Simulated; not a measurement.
Here is the system:

End structure of the (115) surface of silicon (in the relaxation 2 C–Si bonds formed), 2 pairs of surface atoms bonded, C on one of 6 surface atoms, H on every dangling bond (bottom of the slab: built like the top, H on every dangling bond, free):

```xyz
60
Lattice="7.7357 0.0000 0.0000 1.9339 10.0490 0.0000 0.0000 0.0000 31.5000" Properties=species:S:1:pos:R:3 pbc="T T T"
Si     0.7152     0.0331     9.7165
Si     3.1336     0.0078     9.6993
Si     3.8042     2.1779    10.3639
Si     7.8063     2.2138    10.3839
Si     2.6486     6.3694    10.7645
Si     5.0706     6.3491    10.7429
Si     5.6922     8.5389    11.4016
Si     2.0401     8.5585    11.4194
Si     1.9513     2.6902    11.7223
Si     5.7934     2.5318    11.6130
Si     5.7552     4.7943    12.4028
Si     1.9808     4.8960    12.4960
Si     3.8783     8.9722    12.8383
Si     7.7261     8.8890    12.6242
Si     5.8013     1.0743    13.4846
Si     1.9347     1.1641    13.5364
Si     3.9005     5.1938    13.8216
Si     7.7073     5.2155    13.7229
Si     7.7297     7.4381    14.5290
Si     3.8735     7.4341    14.6078
Si     3.8679     1.4887    14.8289
Si     7.7357     1.4887    14.8289
Si     7.7357     3.7219    15.6184
Si     3.8679     3.7219    15.6184
Si     5.8018     7.8159    15.8816
Si     1.9339     7.8159    15.8816
Si     0.0000     0.0000    16.6711
Si     3.8679     0.0000    16.6711
Si     5.8180     4.1029    16.9570
Si     1.9197     4.0799    16.8738
Si     1.8936     6.3319    17.6445
Si     5.8158     6.2971    17.8259
Si     5.7988     0.4541    18.0328
Si     1.9361     0.2246    17.9840
Si     1.9135     2.4983    18.6067
Si     5.7885     2.7323    18.8915
Si     7.8265     6.7428    19.1149
Si     3.7457     6.4535    19.0734
Si     3.8468     8.7292    19.8327
Si     7.7598     9.0276    19.8874
Si     7.8871     3.0447    20.0605
Si     3.6711     3.2318    19.9841
C      3.1351     5.0854    20.3506
Si     8.8889     5.1584    20.5839
Si     2.0059     9.3935    21.1504
Si     5.7359     9.4451    21.0785
Si     3.1564     1.6319    21.6867
Si     0.7470     1.5344    21.7646
H      2.1054     9.6978     8.3693
H      5.5867     9.6718     8.3428
H      3.8046     3.1077     9.1798
H      7.8041     3.1402     9.1977
H      2.1060     5.9878     9.4157
H      5.5694     6.0093     9.3662
H      3.5242     5.3465    21.3507
H      8.6805     5.4962    22.0332
H      1.9562     8.5129    22.3711
H      5.7782     8.6807    22.3767
H      3.7059     1.9296    23.0557
H      0.2308     1.9201    23.1226
```

Slab: 60 atoms, 15.2 Å thick at the start with caps and adatoms; k 4x3x1, smearing 0.025 eV, dipole-corrected; 8 atoms held, the rest relaxed; no symmetry held; no spin, no spin-orbit, no U. In PBE it is, or lies within 0.01 eV a 1x1 cell of, the lowest of the 2 structures of its composition computed so far; subsurface sites and larger cells were not tried.

Task: Give the highest filled level below the top vacuum level at the level PBE.

Result: 4.93 eV

Task: Predict the gap of the slab on its k-mesh from PBE.

Result: 1.20 eV
